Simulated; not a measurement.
Take FeS2 (space group Pa-3, No. 205; a = 5.4029 Å; non-magnetic) as the base.

The values are results of r2SCAN (PAW, without spin-orbit coupling), not measurements.

One change was made to it. Results:

| quantity | base | after |
|---|---|---|
| shortest interatomic distance | 4.067 bohr | 3.945 bohr |
| density | 5.05 g/cm³ | 5.80 g/cm³ |

Problem. Which of these changes matches the shifts?
A. pressure 15 GPa
B. pressure 9 GPa
C. pressure 30 GPa
D. pressure 4.5 GPa

Solution. C, pressure 30 GPa. For comparison, the shortest interatomic distance in the other runs: pressure 4.5 GPa gives 4.046 bohr; pressure 9 GPa gives 4.027 bohr; pressure 15 GPa gives 4.000 bohr.

Load acts through the strain it causes; cell and atoms are relaxed under it. Stability against distortions was not tested. No other phases were tried under pressure. Starting moments died away, wholly or in part, for the base; another magnetic solution may exist. All final runs are without spin polarisation.
